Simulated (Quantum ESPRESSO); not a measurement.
# A short convergence ladder for GeO₂ (P4_2/mnm, 6 atoms in the cell)

```
GeO2
1.0
    4.42200     0.00000     0.00000
    0.00000     4.42200     0.00000
    0.00000     0.00000     2.87430
Ge O
2 4
Direct
  0.00000   0.00000   0.00000
  0.50000   0.50000   0.50000
  0.30600   0.30600   0.00000
  0.80600   0.19400   0.50000
  0.19400   0.80600   0.50000
  0.69400   0.69400   0.00000
```

Base method: PBE, PSlibrary PAW (PBE) pseudopotentials (plane waves; Quantum ESPRESSO 7.5).

Base settings: ecutwfc = 55 Ry; ecutrho = 330 Ry; occupations = smearing; smearing = fd; degauss = 0.0036749 Ry; potentials = {Ge: Ge.pbe-n-kjpaw_psl.1.0.0.UPF, O: O.pbe-n-kjpaw_psl.0.1.UPF}; K_POINTS = automatic 3 3 4 0 0 0; conv_thr = 1e-10 Ry; mixing_beta = 0.7.

Core times come from one kind of shared machine, to one figure; runs under 30 s give none.

**Zone-centre phonons against the cutoff**

In this ladder: occupations = fixed; smearing = default; degauss = default; nbnd = 20; ph.x.tr2_ph = 1e-14; ph.x.fildyn = dyn.G; ph.x.epsil = true; dynmat.x.fildyn = dyn.G; dynmat.x.asr = simple. Moved along: ecutrho.

The mesh stays at the base's, so the ladder's end is converged at best in this setting alone.

Frequencies are those of the unrelaxed cell, without the LO-TO term of polar crystals.

Only quantities that move along the ladder and can be compared are tabulated; the gap is left out on so coarse a mesh.

| ecutwfc | highest zone-centre frequency (cm⁻¹) | lowest optical frequency (cm⁻¹) | largest Born charge (mean of the diagonal) (e) | mean ε∞ | core time / last (rough) |
|---|---|---|---|---|---|
| 28 Ry | 879.7 | -87.6 | 4.042 | 5.165 | 0.8 |
| 38 Ry | 893.5 | 34.0 | 4.167 | 4.866 | 1 |
| 47 Ry | 894.7 | 55.9 | 4.206 | 4.856 | 0.9 |
| 55 Ry | 894.8 | 56.2 | 4.215 | 4.855 | 1 |

Coarsest ecutwfc that holds the lowest optical frequency within 5 cm⁻¹ of the last step, with all finer ones: 47 Ry; the step before is off by 22 cm⁻¹.

Coarsest ecutwfc that holds the largest Born charge (mean of the diagonal) within 0.02 e of the last step, with all finer ones: 47 Ry; the step before is off by 0.048 e.

Coarsest ecutwfc that holds the highest zone-centre frequency within 5 cm⁻¹ of the last step, with all finer ones: 38 Ry; the step before is off by 15 cm⁻¹.

On the base run: the starting cell has typed, rounded lattice constants, without a prior relaxation at this level. Its lattice was rescaled by up to half a per cent. In the base run, with a pressure of about 20 GPa the cell is away from its equilibrium volume at this level.
